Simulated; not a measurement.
## Generalised stacking-fault line: NbC (rock salt), {111} plane, cut in the gap of 1.29 Å between C and Nb layers, slip along 1/2<110>

These are PBE (plane waves to 420 eV, PAW) values and carry that method's errors.

One fault in a tilted periodic cell of 12 layers (15.538 Å high, held); atoms relax along the normal alone, which with the held height raises the peaks somewhat. Slip vector 3.172 Å long. k-points: Γ-centred 15×15×3 mesh; occupations: Fermi-Dirac, 0.10 eV; spin polarisation not allowed. No spin-orbit coupling.

```tsv
fraction of slip	γ (mJ/m²)
0.000	0
0.083	375
0.167	1174
0.250	1910
0.333	2379
0.417	2605
0.500	2671
0.583	2605
0.667	2379
0.750	1909
0.833	1174
0.917	377
```

```yaml
highest_fault_energy_on_the_line: 2670 mJ/m² at 0.50 of the slip
inner minima (faults that can rest on this line): none on the points computed
steepest rise (ideal shear stress of rigid slip, from neighbouring points): 30 GPa
pressure_of_the_held_cell_at_the_peak: 7.96 GPa
```
